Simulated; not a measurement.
**Ir, response to strain**

Take Ir in the fcc (Cu type) structure (space group Fm-3m, No. 225; a = 3.871 Å; relaxed with 0.1 eV smearing) as the base. Axes: x, y, z lie along the cube axes.

Strains are applied to the cell and any free atomic positions relax; under biaxial strain the out-of-plane vector relaxes too; under stress the whole cell relaxes.

Levels (PAW, earlier PAW set): PBE (420 eV, without spin-orbit coupling); r2SCAN (500 eV, no SOC).

The base cell above is that of PBE; each level relaxes its own structures.

Notes on the quantities. energy relative to the base: free energy F.

```tsv
case	energy relative to the base, PBE	energy relative to the base, r2SCAN
biaxial strain +4.79 %, plane normal [001], relaxed out of plane	+111 meV/atom	+119 meV/atom
biaxial strain +4.86 %, plane normal [001], relaxed out of plane	+114 meV/atom	+122 meV/atom
biaxial strain +0.65 %, plane normal [111], relaxed out of plane	+2.9 meV/atom	+3.1 meV/atom
isotropic strain −1.30 %	+25 meV/atom	+27 meV/atom
isotropic strain −1.01 %	+15 meV/atom	+16 meV/atom
isotropic strain +3.48 %	+148 meV/atom	+159 meV/atom
uniaxial strain ε_xx = −1.88 %	+9.7 meV/atom	+10 meV/atom
uniaxial stress, 8 GPa tension along x	+6.6 meV/atom	+5.9 meV/atom
tensor shear ε_xz = +0.75 %	+2.6 meV/atom	+2.8 meV/atom
strain tensor (xx, yy, zz, yz, xz, xy) = (+1.00, −0.75, −0.02, +0.65, +0.22, −0.25) %	+5.1 meV/atom	+5.4 meV/atom
strain tensor (xx, yy, zz, yz, xz, xy) = (−1.15, −0.75, −0.54, −0.27, −0.32, −0.91) %	+15 meV/atom	+16 meV/atom
```

The two levels differ by at most about 10 meV/atom. They put the cases in the same order.

Beyond what the load breaks, stability against distortions was not tested. The final runs are not spin-polarised.
